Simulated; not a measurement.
Consider the following.

End structure of H on the unreconstructed (110) surface of CoAl (top plane Al + Co), one in a 2x2 cell, started at the site 'top Al', where symmetry lets it move only along the normal (so it need not be the stable site):

```
CELL_PARAMETERS angstrom
      5.70390     0.00000     0.00000
      0.00000     8.06654     0.00000
      0.00000     0.00000    25.50000
ATOMIC_POSITIONS crystal
  Al 0.00000 0.25000 0.37758
  Al 0.00000 0.75000 0.37758
  Al 0.50000 0.25000 0.37758
  Al 0.50000 0.75000 0.37758
  Co 0.25000 0.00000 0.38433
  Co 0.25000 0.50000 0.38433
  Co 0.75000 0.00000 0.38433
  Co 0.75000 0.50000 0.38433
  Al 0.00000 0.00000 0.46046
  Al 0.00000 0.50000 0.46046
  Al 0.50000 0.00000 0.46046
  Al 0.50000 0.50000 0.46046
  Co 0.25000 0.25000 0.46089
  Co 0.25000 0.75000 0.46089
  Co 0.75000 0.25000 0.46089
  Co 0.75000 0.75000 0.46089
  Al 0.00000 0.24995 0.53924
  Al 0.00000 0.75005 0.53924
  Al 0.50000 0.25027 0.53952
  Al 0.50000 0.74973 0.53952
  Co 0.25227 0.00000 0.53986
  Co 0.24960 0.50000 0.53880
  Co 0.74773 0.00000 0.53986
  Co 0.75040 0.50000 0.53880
  Al 0.00000 0.00000 0.61974
  Al 0.00000 0.50000 0.62271
  Al 0.50000 0.00000 0.62322
  Al 0.50000 0.50000 0.62114
  Co 0.24785 0.25334 0.61535
  Co 0.24785 0.74666 0.61535
  Co 0.75215 0.25334 0.61535
  Co 0.75215 0.74666 0.61535
  H  0.50000 0.00000 0.68797
```

Slab: 33 atoms, 6.3 Å thick at the start under the adsorbate (thin: gaps and levels are the slab's own); k 5x4x1, smearing 0.1 eV, dipole-corrected; single point; on the structure that PBE left; no spin, no spin-orbit, no U, no dispersion correction.

More negative is more strongly bound.

Q: Predict the adsorption energy against ½ H2(g) at the same level from r2SCAN, at the PBE geometry.

A: 0.82 eV

Q: Estimate the work function of the top face that r2SCAN, at the PBE geometry returns for this input.

A: 5.02 eV

Q: Estimate the change in the vacuum step (top vacuum level less the bottom one) from that of the same slab when clean that r2SCAN, at the PBE geometry returns for this input.

A: 0.11 eV
